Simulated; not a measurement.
The reference is Ag2O (space group Pn-3m, No. 224; a = 4.812 Å). Axes: x, y, z lie along the cube axes.

All numbers come from PBE (PAW; 420 eV plane waves; without spin-orbit coupling).

The change: every lattice vector is shortened by 1.80 %, atoms relaxed at fixed cell.

Q: Predict the stress tensor and what it implies for the stiffness.

A: Stress of the strained cell less that of the base (GPa, compression positive):
```
    4.4     0.0     0.0
    0.0     4.4     0.0
    0.0     0.0     4.4
```

Then B = −ΔP/(ΔV/V₀) with ΔV/V₀ = -0.0530 gives secant stiffness values (nonlinear terms included at this strain): B ≈ 83 GPa.

As a check, the harmonic strain energy −½ V₀ Δσ:ε is 14 meV/atom; the computed energy rise is 13 meV/atom.

Stability against distortions was not tested. No Hubbard U is applied, and correlation can decide whether such a compound is a metal. All final runs are without spin polarisation.
